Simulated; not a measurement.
## Mg2FeH6, response to strain and stress

The reference is Mg2FeH6 (space group Fm-3m, No. 225; a = 6.3440 Å). Axes: x, y, z lie along the cube axes.

Atoms relax in every strained cell; under biaxial strain the out-of-plane vector relaxes, under stress the whole cell.

All numbers come from an electronic-structure code, PBEsol, PAW, cutoff 420 eV, no spin-orbit coupling.

Notes on the quantities. energy relative to the base: free energy F.

```tsv
variant	gap character	band gap	space group	energy relative to the base	largest internal atomic displacement
base	direct at X	1.80 eV	Fm-3m (No. 225)	0 meV/atom	–
biaxial strain +4.61 %, plane normal [110]	indirect, W → X	1.67 eV	Immm (No. 71)	+16 meV/atom	–
isotropic strain −5.39 %	direct at X	1.92 eV	Fm-3m (No. 225)	+57 meV/atom	0.059 Å
isotropic strain +0.31 %	direct at X	1.79 eV	Fm-3m (No. 225)	+0.2 meV/atom	0.003 Å
uniaxial strain ε_xx = +1.02 %	?	?	?	?	?
```

**Question.** Complete the table.

**Answer.** 
- uniaxial strain ε_xx = +1.02 %, gap character: direct at X
- uniaxial strain ε_xx = +1.02 %, band gap: 1.77 eV
- uniaxial strain ε_xx = +1.02 %, space group: I4/mmm (No. 139)
- uniaxial strain ε_xx = +1.02 %, energy relative to the base: +0.4 meV/atom
- uniaxial strain ε_xx = +1.02 %, largest internal atomic displacement: 0.014 Å

A biaxial case was relaxed in a doubled cell and then solved in the primitive one. No symmetry-breaking start was tried, so stability is untested. So far from ambient conditions the real material may have changed phase. Starting moments died away in a run here; a magnetic solution may still exist. Run without spin polarisation: Mg2FeH6. k-point labels follow each cell's own Brillouin zone.
